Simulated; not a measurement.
# Li2S: energy against strain

Li2S (antifluorite, Fm-3m, 15.479 Å³/atom at rest, cube axes along x, y and z) under a strain ε along a cube axis (axis z), the other axes held. PBE in a plane-wave DFT program (PAW, default set), 420 eV, 10×10×10 Γ-centred mesh, Fermi-Dirac smearing 0.05 eV; ions are relaxed within the symmetry of each cell.

Here s stands for strain and y for E less E0.

```csv
strain (%),E less E0 (meV/atom)
-3.00,?
-1.50,0.93
-1.00,0.41
-0.50,0.10
0.00,0.00
0.50,0.10
1.00,0.40
1.50,0.90
```

Problem. Fit y against s with a parabola, and predict the withheld value at s = -3.00.

Solution. Least squares gives y = -0.001 - 0.0079·s + 0.4071·s². Residuals (row less fit): 0.003, -0.004, -0.005, 0.001, 0.003, 0.002, -0.003; standard error 0.004 (degrees of freedom: 4). Twice the quadratic coefficient over the volume, 2 × 0.4071 meV × 10⁴ × 0.1602 / 15.479 Å³, is the elastic constant C11 = 84 ± 0.4 GPa. At the withheld row, y = -0.001 - 0.0079 × (-3.0) + 0.4071 × (-3.0)² = 3.687 meV/atom. The calculation gives 3.77 meV/atom, 0.083 meV/atom above the prediction (2.2 % of the range of y in the table). The row lies outside the fitted rows, so this is an extrapolation. The fitted rows scatter only by rounding.

One order more, fitted to all 13 runs of the series, follows each within 0.01, so the miss is the next term of a smooth law. Rows are the converged runs of the series near zero and its far end; series whose fitted rows scatter by over a few per cent of the range, as at a crossing or softening among them, aren't shown in this form. Most that stay on the fit to the last digits aren't either.
